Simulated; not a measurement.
Consider this model of amorphous Hf36O72H4. The frame is taken from the quench, at a set temperature of 300 K (mean kinetic temperature of the stretch 333 K), run with the CHGNet potential and a short-range wall. O atoms were pushed apart under 1.9 Å during the dynamics, to hinder bonds among them. The volume is set by the preparation, not predicted. It is a model cell: composition and starting density were chosen by hand, and all elements were melted together. Formal charges leave 4 electrons over. Levels lie close to the Fermi energy in this frame, and no moments were tried. The stretch lasted under a few ps.

```
CELL_PARAMETERS angstrom
     11.56076     0.00000     0.00000
      0.00000    11.56076     0.00000
      0.00000     0.00000    11.56076
ATOMIC_POSITIONS crystal
  Hf 0.21212 0.32510 0.80349
  Hf 0.14280 0.13190 0.52935
  Hf 0.63801 0.58908 0.60673
  Hf 0.44090 0.65194 0.16193
  Hf 0.85459 0.27295 0.60760
  Hf 0.93966 0.58654 0.48818
  Hf 0.83754 0.74538 0.74396
  Hf 0.97354 0.16989 0.31354
  Hf 0.57361 0.79662 0.94776
  Hf 0.95308 0.56449 0.18476
  Hf 0.17876 0.81043 0.08978
  Hf 0.98916 0.50566 0.76623
  Hf 0.50023 0.52890 0.89066
  Hf 0.48149 0.09837 0.51248
  Hf 0.71316 0.03685 0.99499
  Hf 0.73889 0.39848 0.37804
  Hf 0.19507 0.31479 0.23065
  Hf 0.71823 0.76213 0.20036
  Hf 0.44835 0.12898 0.19351
  Hf 0.44483 0.39663 0.35210
  Hf 0.09660 0.85568 0.60319
  Hf 0.98521 0.04847 0.80445
  Hf 0.20816 0.43788 0.53761
  Hf 0.31470 0.83748 0.85610
  Hf 0.22751 0.53319 0.01013
  Hf 0.71279 0.07327 0.32765
  Hf 0.74320 0.29878 0.89199
  Hf 0.35456 0.70364 0.61510
  Hf 0.98519 0.86938 0.34178
  Hf 0.99182 0.31568 0.01343
  Hf 0.77826 0.57513 0.94339
  Hf 0.21900 0.10625 0.98493
  Hf 0.61785 0.84340 0.46079
  Hf 0.46795 0.09402 0.84327
  Hf 0.55891 0.33101 0.62198
  Hf 0.29562 0.92537 0.38638
  O  0.40463 0.82046 0.02033
  O  0.44236 0.27332 0.49589
  O  0.12792 0.48028 0.16126
  O  0.33286 0.43580 0.86273
  O  0.12853 0.83945 0.25238
  O  0.46385 0.69112 0.81820
  O  0.73176 0.74918 0.89011
  O  0.14369 0.46372 0.70725
  O  0.20430 0.27175 0.06502
  O  0.00318 0.76072 0.47958
  O  0.14981 0.18717 0.35165
  O  0.57173 0.46315 0.48924
  O  0.95255 0.64295 0.65345
  O  0.89175 0.46160 0.06567
  O  0.88949 0.39993 0.86201
  O  0.70955 0.89806 0.32235
  O  0.45948 0.91902 0.45195
  O  0.64887 0.02121 0.49698
  O  0.32357 0.55306 0.55877
  O  0.26208 0.39690 0.37505
  O  0.86844 0.99261 0.91797
  O  0.70437 0.31199 0.72587
  O  0.27093 0.68495 0.15865
  O  0.57932 0.64325 0.03334
  O  0.51072 0.70799 0.55556
  O  0.30297 0.17458 0.83412
  O  0.10782 0.42677 0.92135
  O  0.70751 0.28932 0.51237
  O  0.80050 0.22062 0.31938
  O  0.14997 0.02898 0.12551
  O  0.87713 0.14554 0.71519
  O  0.08717 0.52833 0.46036
  O  0.39185 0.95521 0.76982
  O  0.27014 0.78386 0.49315
  O  0.56649 0.73161 0.27198
  O  0.40212 0.10520 0.02116
  O  0.80458 0.64682 0.10019
  O  0.42055 0.55275 0.29282
  O  0.90513 0.01780 0.28487
  O  0.97466 0.19430 0.49750
  O  0.51478 0.15218 0.67831
  O  0.71939 0.76650 0.58060
  O  0.51902 0.47367 0.71138
  O  0.87802 0.95609 0.50473
  O  0.88074 0.72334 0.29163
  O  0.54004 0.14128 0.34975
  O  0.73399 0.59296 0.75402
  O  0.62518 0.17614 0.92491
  O  0.65441 0.44140 0.93715
  O  0.21304 0.77919 0.70794
  O  0.01413 0.27834 0.18619
  O  0.07619 0.17713 0.88936
  O  0.34376 0.99252 0.23626
  O  0.39495 0.52204 0.04316
  O  0.96835 0.86769 0.72561
  O  0.37713 0.28094 0.22648
  O  0.64126 0.09126 0.15865
  O  0.20163 0.93985 0.93039
  O  0.61530 0.37633 0.27491
  O  0.19610 0.26644 0.62737
  O  0.58054 0.96165 0.88440
  O  0.76740 0.54397 0.51118
  O  0.30884 0.06814 0.49599
  O  0.10382 0.03008 0.67021
  O  0.20683 0.69125 0.94177
  O  0.93154 0.64775 0.87466
  O  0.68262 0.87794 0.07108
  O  0.11085 0.95856 0.45339
  O  0.03721 0.70234 0.08347
  O  0.85630 0.22001 0.98940
  O  0.88699 0.48621 0.33021
  O  0.93529 0.41664 0.61997
  H  0.99321 0.69608 0.01237
  H  0.89375 0.90316 0.57141
  H  0.80054 0.98439 0.53264
  H  0.17044 0.02279 0.20483
```

All values below come from PBE, scalar-relativistic without spin-orbit coupling (plane waves to 420 eV, PAW). Sampling: the zone centre alone; Fermi-Dirac width 0.02 eV; no spin polarisation. One k-point is coarse where levels lie close to the Fermi energy, as here: forces can move by some tenths of an eV/Å on a denser mesh.

Task: What static pressure (without the ions' kinetic part) does the frame have on this sampling and cutoff?

Result: 0.40 GPa

Task: Which atoms bear the largest forces, and how large is the r.m.s. force component?

Result: Hf24 (3.03 eV/Å along [0.11, -0.99, 0.07]), Hf26 (2.60 eV/Å along [-0.85, 0.23, -0.48]), Hf6 (2.47 eV/Å along [-0.70, 0.67, -0.25]), Hf27 (2.43 eV/Å along [-0.74, 0.42, -0.53]), Hf19 (2.20 eV/Å along [0.63, -0.74, -0.25]), O106 (2.03 eV/Å along [-0.14, -0.82, 0.56]), Hf20 (1.99 eV/Å along [0.96, 0.17, 0.24]), O68 (1.97 eV/Å along [0.84, -0.53, 0.02]). The r.m.s. component is 0.68 eV/Å.
